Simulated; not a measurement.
A thermal frame of Au (fcc), cell Au32, begun in the crystal structure, held near 4 GPa [in the run: it stayed crystalline; mean temperature 301 K (target 300 K); density 18.19 g/cm³, volume +6 % from the start crystal's, which was set at a = 4.08 Å, below PBE's own lattice constant, so this is no expansion under pressure], from MD with PBE, large-core Au at 300 K. Level of theory: PBE, large-core Au (plane waves, PAW).

```yaml
plane_wave_cutoff: 420 eV
k-points: 2x2x2 mesh shifted by half a step
Fermi-Dirac width: 0.086 eV
spin: not polarised; no spin-orbit coupling
```

A check of the k-sampling: on the last frame of the same run a denser mesh moved the PBE, large-core Au forces by 0.044 eV/Å rms, the static pressure by -1.56 GPa and the free energy by -38 meV/atom.

```xyz
32
Lattice="8.3173 0.0000 0.0000 0.0000 8.3173 0.0000 0.0000 0.0000 8.3173" Properties=species:S:1:pos:R:3:forces:R:3 pbc="T T T"
Au   -0.1628   -0.1154   -0.2477   0.561   0.436   0.513
Au   -0.0378    2.2319    2.0429  -0.360  -0.183  -0.590
Au    2.0132    0.0917    1.9650   0.295  -0.013  -0.411
Au    1.8131    1.9767   -0.1567   0.732  -0.277   0.053
Au   -0.0647    0.0454    3.9034   0.015   0.025   0.624
Au   -0.0450    2.0015    5.9384  -0.385  -0.231   0.159
Au    2.0512   -0.0373    6.0327  -0.168  -0.019  -0.061
Au    1.9851    2.2211    3.9365   0.653  -0.312  -0.096
Au   -0.0654    3.9701   -0.2170  -0.571   0.619   0.355
Au    0.0162    6.3604    2.0066  -0.187  -0.550  -0.510
Au    2.0295    4.2951    1.7766  -0.055  -0.507   0.217
Au    1.9604    6.1768   -0.2850   0.129   0.222   0.439
Au   -0.0967    4.1584    4.0223  -0.161   0.486  -0.197
Au   -0.0396    6.2058    6.1702   0.164  -0.076  -0.953
Au    1.8778    4.0534    6.0242   0.714   0.431   0.130
Au    2.2135    6.2653    3.8895  -0.488  -0.122   0.412
Au    4.1469   -0.1533   -0.1849  -0.434   0.689   0.117
Au    4.0660    2.1309    1.8076  -0.176  -0.017  -0.121
Au    6.2217    0.1151    1.9022  -0.272  -0.393  -0.041
Au    6.2136    1.9574   -0.2634  -0.244   0.556   0.269
Au    4.1213    0.0542    3.9928   0.001  -0.265  -0.152
Au    3.9929    2.0598    6.1000   0.038   0.099   0.103
Au    6.1337   -0.0120    6.0881  -0.029  -0.024  -0.680
Au    6.0517    2.0423    3.9882   0.344   0.307   0.131
Au    4.1799    4.1866   -0.2754  -0.272  -0.532   0.301
Au    4.0595    6.2375    1.7951   0.423   0.162   0.242
Au    6.0832    4.2104    1.8998   0.487   0.034  -0.142
Au    6.2050    6.2322   -0.2631  -0.011  -0.358   0.818
Au    4.1921    4.1802    4.0236  -0.290   0.004  -0.133
Au    4.0301    6.1547    6.0763   0.026   0.223  -0.429
Au    6.1944    4.2151    6.0709   0.020  -0.588  -0.117
Au    6.3237    6.2615    4.0513  -0.498   0.176  -0.254
```

```json
{
 "free energy on this k-sampling (the code's own zero, frozen cores included)": "-339210.8 eV",
 "static pressure (no kinetic part)": "3.46 GPa",
 "rms_force_component": "0.364 eV/Å",
 "largest_force": "0.97 eV/Å on atom 14"
}
```
